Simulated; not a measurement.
Subject: the formation energy of LiC24 (P31m) from the elements. Reaction: Li (bcc) + 24 C (graphite) → LiC24 (P31m). The sign is products less reactants. The value is per atom of the solid.

LiC24 (P31m), 25 atoms in the cell; this is a hypothetical structure built by hand, with lithium in one of four galleries; one of the empty galleries has its carbon sheets stacked directly atop each other (AA), which is less stable than graphite's AB stacking and raises the formation energy, k-point mesh 9×9×3 on the run's own vectors.
```
LiC24
1.0
    4.27795     0.00000     0.00000
   -2.13898     3.70481     0.00000
    0.00000     0.00000    13.84288
C Li
24 1
Direct
  0.00000   0.33322   0.00079
  0.33322   0.33322   0.00075
  0.33322   0.00000   0.00079
  0.66678   0.00000   0.00075
  0.66678   0.66678   0.00079
  0.00000   0.66678   0.00075
  0.33333   0.66667   0.24319
  0.66668   0.66668   0.24329
  0.66667   0.33333   0.24319
  0.00000   0.33332   0.24329
  0.00000   0.00000   0.24321
  0.33332   0.00000   0.24329
  0.00000   0.33333   0.48302
  0.33333   0.33333   0.48309
  0.33333   0.00000   0.48302
  0.66667   0.00000   0.48309
  0.66667   0.66667   0.48302
  0.00000   0.66667   0.48309
  0.00000   0.33322   0.73445
  0.33322   0.33322   0.73445
  0.33322   0.00000   0.73445
  0.66678   0.00000   0.73445
  0.66678   0.66678   0.73445
  0.00000   0.66678   0.73445
  0.00000   0.00000   0.86720
```

Li (bcc, Im-3m), 1 atom in the cell, k-point mesh 24×24×24 on the run's own vectors. Conventional cell: a = 3.322 Å, b = 3.322 Å, c = 3.322 Å, α = 90.00°, β = 90.00°, γ = 90.00°.

C (graphite, P6₃/mmc), 4 atoms in the cell, k-point mesh 18×18×6 on the run's own vectors. Conventional cell: a = b = 2.465 Å, c = 6.741 Å, α = β = 90.00°, γ = 120.00°.

Computed with an electronic-structure code (plane waves, PAW), its PAW set soft_1, cutoff 420 eV, 500 eV for r2SCAN. The structures are at rest with PBE+D3(BJ); other levels are single points on them. Neutral cells; Fermi-Dirac smearing of at most 0.10 eV in the solids, energies taken to zero width. The lattices are those relaxed with PBE+D3(BJ), so at other levels the solids can be strained, which adds to the spread. Larger cells are relaxed from a start prepared with the learned potential CHGNet, on a coarser mesh till forces fall under 0.03 eV/Å, which some starts already meet. A dispersion term (D3(BJ), or D4 for r2SCAN) was computed beside these levels and is taken off wherever the name lacks it. Space groups of crystals are read within 0.01 Å. Static lattices, no vibrational contributions. Cells are local rest points, mostly with their start's symmetry.

Q: What is the computed value (PBE+D3(BJ))?

A: 0.01 eV/atom, for Li (bcc) + 24 C (graphite) → LiC24 (P31m).

Q: List the value at the remaining levels and say how far they part.

A: 
| Level | value (eV/atom) | less PBE+D3(BJ) |
|---|---|---|
| r2SCAN | -0.01 | -0.02 |
| r2SCAN+D4 | 0.00 | -0.01 |

The levels shown span 0.02 eV/atom. That looks small because only one atom in 25 is lithium; counted per lithium it is 25 times as large, and the levels don't agree on the sign.

The program is an electronic-structure code.
